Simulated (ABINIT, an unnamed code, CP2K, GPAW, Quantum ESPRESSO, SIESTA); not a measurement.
One structure in several programs: SrBi3 (Pm-3m, 4 atoms in the cell)

Self-consistent single point.

```xyz
4
Lattice="5.0497 0.0000 0.0000 0.0000 5.0497 0.0000 0.0000 0.0000 5.0497" Properties=species:S:1:pos:R:3 pbc="T T T"
Sr     0.0000     0.0000     0.0000
Bi     2.5248     2.5248     0.0000
Bi     0.0000     2.5248     2.5248
Bi     2.5248     0.0000     2.5248
```

All programs got the same cell, k-point mesh and kind of occupations (in the unnamed code's words: kpoints.mp_grid.grid = 5 5 5; scf.occupations.method = gaussian; scf.occupations.width = 0.0073 Ry); potentials, basis and cutoffs are each program's usual ones.

```json
[
 {"code": "SIESTA", "model": "GGA PBEsol, numerical atomic orbitals DZP, PseudoDojo PBEsol standard norm-conserving potentials (rewritten from UPF to PSML)", "pressure (GPa)": "-0.69", "k-points": "63", "cutoff": "grid 400 Ry"},
 {"code": "ABINIT", "model": "PBEsol, norm-conserving pseudopotentials (PseudoDojo nc-sr-04 PBEsol standard)", "pressure (GPa)": "-1.82", "k-points": "10", "cutoff": "68 Ry"},
 {"code": "unnamed code", "model": "PBEsol, default PAW files made with PBE", "pressure (GPa)": "-1.75", "k-points": "10", "cutoff": "default"},
 {"code": "Quantum ESPRESSO", "model": "PBEsol, PseudoDojo standard norm-conserving (PBESOL) pseudopotentials", "pressure (GPa)": "-1.81", "k-points": "10", "cutoff": "70 Ry"},
 {"code": "GPAW", "model": "PBEsol, GPAW PAW datasets PBEsol (made by gpaw-setup)", "pressure (GPa)": "-1.74", "k-points": "10", "cutoff": "600 eV"},
 {"code": "CP2K", "model": "PBEsol, GPW, DZVP-MOLOPT-SR-GTH basis, GTH-PBE potentials (GTH_POTENTIALS)", "pressure (GPa)": "0.12", "k-points": "63", "cutoff": "grid 500 Ry"}
]
```

The spread over the programs that give each value: pressure within 1.94 GPa.

The starting cell comes from a database of computed structures (which also holds hypothetical and non-ambient phases and stackings), without a prior relaxation at this level. Its lattice was rescaled by a random factor within 2.5 % of one. On the unnamed code's run: Spin-orbit coupling is off.

**Question.** Why do the programs differ, and what cannot be compared?

**Answer.** Differences of this kind can come from the potentials, where these differ, and from what each basis and cutoff leave unconverged. The valence holds different numbers of electrons (SIESTA 55, ABINIT 55, the unnamed code 55, Quantum ESPRESSO 55, GPAW 55, CP2K 25). The zero of total energies and Fermi levels follows the potentials and each program's conventions, so they are not compared here. SIESTA and CP2K use small atom-centred bases, whose incompleteness enters pressures, forces and empty levels differently from a plane-wave cutoff. The unnamed code's pressure is given at a fixed set of plane waves, as the other plane-wave codes print theirs. The unnamed code's smearing width was typed in Ry to four decimals, so it matches the others to a few per cent. The programs reduce the same mesh by symmetry to different extents, which changes the work and not the result. In the pressure, SIESTA (by about 1.1) and CP2K (by about 1.9) lie more than 1 GPa from the median of the plane-wave programs.

Left out of this page: Elk and FLEUR (not drawn, or without a comparable value).

Keys are those of the unnamed code.
